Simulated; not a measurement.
Electronic density of states of amorphous Si$_{24}$O$_{50}$Sn, density 2.34 g/cm³, on a 2×2×2 Γ-centred mesh with a Gaussian width of 0.1 eV; energies count from the Fermi level, whose place inside the gap is arbitrary. Cell and mesh are small, so fine structure isn't converged. Calculation: PBE, scalar-relativistic without spin-orbit coupling (plane waves to 420 eV, PAW). Sampling: a 2×2×2 Γ-centred mesh; Fermi-Dirac width 0.02 eV; no spin polarisation. At PBE the levels at the filled edge of the gap are localised (band-tail or defect states), and the nearest spread-out levels lie 3.8 eV apart at the zone centre.

A CHGNet melt-quench gave the starting glass, which DFT then relaxed. O atoms were pushed apart under 1.9 Å during the dynamics, to hinder bonds among them. The hot cell started wider than the set density and was brought back towards it in steps. It is the lowest in DFT energy of 2 quenches. It is a model cell: composition and starting density were chosen by hand, and all elements were melted together. No dispersion term was used. Its density started from a set value of 2.34 and ended at 2.34 g/cm³. Cooling (nominally 480 K/ps over its main leg) ran many orders faster than in experiment, which tends to leave more defects and strain. A cell of this size samples the disorder only roughly. The volume was held where the preparation left it and the shape relaxed, at a PBE pressure of -0.1 GPa (tension).

(E - EF (eV), states/(eV atom)): (-12.00, 0.00); (-11.90, 0.00); (-11.80, 0.00); (-11.70, 0.02); (-11.60, 0.11); (-11.50, 0.11); (-11.40, 0.02); (-11.30, 0.04); (-11.20, 0.12); (-11.10, 0.12); (-11.00, 0.13); (-10.90, 0.12); (-10.80, 0.13); (-10.70, 0.19); (-10.60, 0.19); (-10.50, 0.21); (-10.40, 0.20); (-10.30, 0.16); (-10.20, 0.16); (-10.10, 0.16); (-10.00, 0.14); (-9.90, 0.20); (-9.80, 0.24); (-9.70, 0.18); (-9.60, 0.18); (-9.50, 0.25); (-9.40, 0.29); (-9.30, 0.23); (-9.20, 0.22); (-9.10, 0.21); (-9.00, 0.16); (-8.90, 0.16); (-8.80, 0.16); (-8.70, 0.18); (-8.60, 0.20); (-8.50, 0.23); (-8.40, 0.24); (-8.30, 0.19); (-8.20, 0.23); (-8.10, 0.28); (-8.00, 0.35); (-7.90, 0.40); (-7.80, 0.37); (-7.70, 0.36); (-7.60, 0.48); (-7.50, 0.54); (-7.40, 0.50); (-7.30, 0.45); (-7.20, 0.43); (-7.10, 0.43); (-7.00, 0.54); (-6.90, 0.45); (-6.80, 0.33); (-6.70, 0.35); (-6.60, 0.43); (-6.50, 0.40); (-6.40, 0.23); (-6.30, 0.31); (-6.20, 0.43); (-6.10, 0.44); (-6.00, 0.34); (-5.90, 0.26); (-5.80, 0.29); (-5.70, 0.28); (-5.60, 0.26); (-5.50, 0.31); (-5.40, 0.40); (-5.30, 0.48); (-5.20, 0.53); (-5.10, 0.58); (-5.00, 0.67); (-4.90, 0.70); (-4.80, 0.66); (-4.70, 0.61); (-4.60, 0.70); (-4.50, 0.77); (-4.40, 0.78); (-4.30, 0.80); (-4.20, 0.81); (-4.10, 0.87); (-4.00, 0.87); (-3.90, 0.89); (-3.80, 0.94); (-3.70, 0.91); (-3.60, 0.79); (-3.50, 0.76); (-3.40, 0.83); (-3.30, 0.87); (-3.20, 0.89); (-3.10, 0.89); (-3.00, 0.89); (-2.90, 0.82); (-2.80, 0.61); (-2.70, 0.46); (-2.60, 0.53); (-2.50, 0.48); (-2.40, 0.45); (-2.30, 0.44); (-2.20, 0.29); (-2.10, 0.24); (-2.00, 0.15); (-1.90, 0.03); (-1.80, 0.00); (-1.70, 0.00); (-1.60, 0.02); (-1.50, 0.11); (-1.40, 0.11); (-1.30, 0.02); (-1.20, 0.00); (-1.10, 0.00); (-1.00, 0.00); (-0.90, 0.00); (-0.80, 0.00); (-0.70, 0.00); (-0.60, 0.00); (-0.50, 0.00); (-0.40, 0.00); (-0.30, 0.00); (-0.20, 0.00); (-0.10, 0.00); (0.00, 0.00); (0.10, 0.00); (0.20, 0.00); (0.30, 0.00); (0.40, 0.00); (0.50, 0.00); (0.60, 0.00); (0.70, 0.00); (0.80, 0.00); (0.90, 0.00); (1.00, 0.00); (1.10, 0.00); (1.20, 0.00); (1.30, 0.01); (1.40, 0.05); (1.50, 0.10); (1.60, 0.08); (1.70, 0.02); (1.80, 0.01); (1.90, 0.08); (2.00, 0.13); (2.10, 0.05); (2.20, 0.00); (2.30, 0.00); (2.40, 0.00); (2.50, 0.00); (2.60, 0.00); (2.70, 0.00); (2.80, 0.00); (2.90, 0.06); (3.00, 0.14); (3.10, 0.06); (3.20, 0.01); (3.30, 0.01); (3.40, 0.04); (3.50, 0.05); (3.60, 0.04); (3.70, 0.05); (3.80, 0.06); (3.90, 0.09); (4.00, 0.10); (4.10, 0.08); (4.20, 0.09); (4.30, 0.07); (4.40, 0.09); (4.50, 0.14); (4.60, 0.14); (4.70, 0.12); (4.80, 0.13); (4.90, 0.13); (5.00, 0.13); (5.10, 0.16); (5.20, 0.19); (5.30, 0.19); (5.40, 0.21); (5.50, 0.25); (5.60, 0.29); (5.70, 0.28); (5.80, 0.33); (5.90, 0.35); (6.00, 0.34); (6.10, 0.40); (6.20, 0.49); (6.30, 0.52); (6.40, 0.49); (6.50, 0.49); (6.60, 0.54)

The level gap on this mesh is 2.83 eV; the broadening fills part of it in the curve.
